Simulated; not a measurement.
**Ge2Sb2Te5 (Cm, No. 8, 9 atoms in the cell; start mp-1224407): band gap by level of theory**

No measured value is used here. The k meshes are 4×4×4 for the hybrids (with and without SOC), 6×6×4 for the other +SOC levels and 8×8×6 for the rest. Gaps this small can shift with the mesh, so small differences between levels aren't resolved, and a gap near zero may belong to a semimetal.

```csv
level (code),value (eV),cell (Å³/atom)
LDA,0.08,29.23
PBE,0.09,29.96
PBE+SOC,0.01 (indirect),29.96
PBEsol+SOC,0.01 (indirect),29.96
r²SCAN,0.08,29.96
r²SCAN+SOC,0.02 (indirect),29.96
HSE06,?,29.96
HSE06+SOC,0.07 (indirect),29.96
PBE0,?,29.96
```

Some entries are withheld; supply them.


- HSE06, value (eV): 0.16
- PBE0, value (eV): 0.49

Computed values are for a static lattice. Spin–orbit coupling is included only where a level's name says +SOC; with heavier elements it mostly lowers gaps and can invert bands.  Values are at the PBEsol cell; LDA at the level's own relaxed cell. Cutoffs and k meshes differ between the levels. The program's density-functional and Hartree–Fock values are scalar-relativistic unless marked +SOC, with PAW data made under PBE.

A start named mp-… is a Materials Project structure, which need not be a measured phase.
